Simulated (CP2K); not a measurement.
CP2K on TiClO (Pmmn, 6 atoms in the cell)

A self-consistent loop that failed, and attempts to fix it. Method: DFT PBEsol, GPW, DZVP-MOLOPT-SR-GTH basis, GTH-PBE potentials (GTH_POTENTIALS).

The input file:

```
&GLOBAL
  PROJECT scf
  RUN_TYPE ENERGY_FORCE
  PRINT_LEVEL MEDIUM
&END GLOBAL
&FORCE_EVAL
  METHOD Quickstep
  STRESS_TENSOR ANALYTICAL
  &DFT
    BASIS_SET_FILE_NAME BASIS_MOLOPT
    POTENTIAL_FILE_NAME GTH_POTENTIALS
    UKS T
    MULTIPLICITY 3
    &QS
      METHOD GPW
      EPS_DEFAULT 1E-10
    &END QS
    &MGRID
      CUTOFF 600
      REL_CUTOFF 60
      NGRIDS 5
    &END MGRID
    &SCF
      SCF_GUESS ATOMIC
      EPS_SCF 1E-7
      MAX_SCF 100
      ADDED_MOS 9 9
      &DIAGONALIZATION
        ALGORITHM STANDARD
      &END DIAGONALIZATION
      &MIXING
        METHOD BROYDEN_MIXING
        ALPHA 0.3
        NBUFFER 10
        BETA 1
      &END MIXING
      &SMEAR ON
        METHOD FERMI_DIRAC
        ELECTRONIC_TEMPERATURE [K] 1578.21
      &END SMEAR
    &END SCF
    &KPOINTS
      SCHEME MONKHORST-PACK 5 5 2
      GAMMA_CENTERED T
    &END KPOINTS
    &XC
      &XC_FUNCTIONAL
        &PBE
          PARAMETRIZATION PBESOL
        &END PBE
      &END XC_FUNCTIONAL
    &END XC
    &PRINT
      &MO
        EIGENVALUES T
        OCCUPATION_NUMBERS T
        NDIGITS 8
        FILENAME mo
        &EACH
          QS_SCF 0
        &END EACH
        ADD_LAST NUMERIC
      &END MO
      &MULLIKEN ON
      &END MULLIKEN
    &END PRINT
  &END DFT
  &SUBSYS
    &CELL
      A 3.26893000 0.00000000 0.00000000
      B 0.00000000 3.97448000 0.00000000
      C 0.00000000 0.00000000 8.20957000
      PERIODIC XYZ
    &END CELL
    &COORD
      Ti       1.63446500     0.00000000     0.84451847
      Ti       0.00000000     1.98724000     7.36505153
      Cl       1.63446500     1.98724000     5.59129184
      Cl       0.00000000     0.00000000     2.61827816
      O        0.00000000     0.00000000     7.69852427
      O        1.63446500     1.98724000     0.51104573
    &END COORD
    &KIND Ti
      BASIS_SET DZVP-MOLOPT-SR-GTH
      POTENTIAL GTH-PBE-q12
      MAGNETIZATION 1
    &END KIND
    &KIND Cl
      BASIS_SET DZVP-MOLOPT-SR-GTH
      POTENTIAL GTH-PBE-q7
    &END KIND
    &KIND O
      BASIS_SET DZVP-MOLOPT-SR-GTH
      POTENTIAL GTH-PBE-q6
    &END KIND
  &END SUBSYS
  &PRINT
    &FORCES ON
    &END FORCES
    &STRESS_TENSOR ON
    &END STRESS_TENSOR
  &END PRINT
&END FORCE_EVAL
```

Output, abridged:

```
 SCF WAVEFUNCTION OPTIMIZATION

  Step     Update method      Time    Convergence         Total energy    Change
     1 NoMix/Diag. 0.30E+00      -     0.99170195      -178.8032517547 -1.79E+02
     2 Broy./Diag. 0.30E+00      -     0.11906890      -177.3667527973  1.44E+00
     3 Broy./Diag. 0.30E+00      -     0.04615797      -178.2258083697 -8.59E-01
     4 Broy./Diag. 0.30E+00      -     0.01671086      -178.2788354979 -5.30E-02
     5 Broy./Diag. 0.30E+00      -     0.01992768      -178.2935579500 -1.47E-02
     6 Broy./Diag. 0.30E+00      -     0.00972646      -178.3588809647 -6.53E-02
   [... 90 lines left out ...]
    97 Broy./Diag. 0.30E+00      -     0.00005360      -178.3887233110 -4.27E-07
    98 Broy./Diag. 0.30E+00      -     0.00002854      -178.3887238455 -5.34E-07
    99 Broy./Diag. 0.30E+00      -     0.00003958      -178.3887244723 -6.27E-07
   100 Broy./Diag. 0.30E+00      -     0.00003865      -178.3887253613 -8.89E-07
  Leaving inner SCF loop after reaching   100 steps.

  Overlap energy of the core charge distribution:               0.00000000000003
  Self energy of the core charge distribution:               -364.27810772872152
  Core Hamiltonian energy:                                     93.13161962694286
  Hartree energy:                                             119.91222113900284
   [... lines left out ...]
  Fermi energy:                                                 0.21109223540116
  Total energy:                                              -178.38872536131956
   [... lines left out ...]

 *******************************************************************************
 *   ___                                                                       *
 *  /   \                                                                      *
 * [ABORT]                                                                     *
 *  \___/     SCF run NOT converged. To continue the calculation regardless,   *
 *    |             please set the keyword IGNORE_CONVERGENCE_FAILURE.         *
 *  O/|                                                                        *
 * /| |                                                                        *
 * / \                                                            qs_scf.F:702 *
 *******************************************************************************

 ===== Routine Calling Stack =====

            4 scf_env_do_scf
            3 qs_energies
            2 qs_forces
            1 CP2K
Abort(1) on node 0 (rank 0 in comm 0): application called MPI_Abort(MPI_COMM_WORLD, 1) - process 0
```

Task: Which changes of the SCF settings fix it?

Result: This is not unique; one that fits is Convergence came with: MIXING/METHOD: BROYDEN_MIXING → DIRECT_P_MIXING; MIXING/NBUFFER: 10 → default; MIXING/BETA: 1 1/bohr → default.

```csv
change,ending,iterations,energy (eV/atom),net moment (μB/atom)
MIXING/METHOD: BROYDEN_MIXING → DIRECT_P_MIXING; MIXING/NBUFFER: 10 → default; MIXING/BETA: 1 1/bohr → default,converged,72,-809.0341,0.26
CHOLESKY: default → OFF,not converged,100,–,–
MIXING/NBUFFER: 10 → 4,not converged,100,–,–
```

The starting cell comes from a database of computed structures (which also holds hypothetical and non-ambient phases and stackings), without a prior relaxation at this level.
